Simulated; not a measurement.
Consider the energy of one form of Cu over another. The value is E(A) − E(B), in meV per atom.

A: Cu (simple cubic, Pm-3m), 1 atom in the cell; this is a structure built by hand that this text hasn't matched to a measured one; spin state with PBE: run without spin, k-point mesh 24×24×24 on the run's own vectors.
```
CELL_PARAMETERS angstrom
      2.40599     0.00000     0.00000
      0.00000     2.40599     0.00000
      0.00000     0.00000     2.40599
ATOMIC_POSITIONS crystal
  Cu 0.00000 0.00000 0.00000
```

B: Cu (fcc, Fm-3m), 1 atom in the cell; spin state with PBE: run without spin, k-point mesh 28×28×28 on the run's own vectors.
```xyz
1
Lattice="0.0000 1.8146 1.8146 1.8146 0.0000 1.8146 1.8146 1.8146 0.0000" Properties=species:S:1:pos:R:3 pbc="T T T"
Cu     0.0000     0.0000     0.0000
```

Computed with an electronic-structure code (plane waves, PAW), its PAW set soft_1, cutoff 420 eV, 500 eV for r2SCAN. The structures are at rest with PBE; other levels are single points on them. Neutral cells; Fermi-Dirac smearing of at most 0.10 eV in the solids, energies taken to zero width. The lattices are those relaxed with PBE, so at other levels the solids can be strained, which adds to the spread. A dispersion term (D3(BJ), or D4 for r2SCAN) was computed beside these levels and is taken off wherever the name lacks it. No zero-point or thermal terms. No phonons were computed, so the higher form may be unstable once its symmetry is let go.

Problem. Estimate the value that r2SCAN returns for this input.

Solution. 506 meV/atom for A less B, so Cu (fcc, Fm-3m) (B) lies lower.

Problem. List the value at the remaining levels and say how far they part.

Solution. 
| Functional | value (meV/atom) | less r2SCAN |
|---|---|---|
| PBE | 471 | -35 |

The levels span 35 meV/atom, from PBE (471) to r2SCAN (506).

The program is an electronic-structure code.
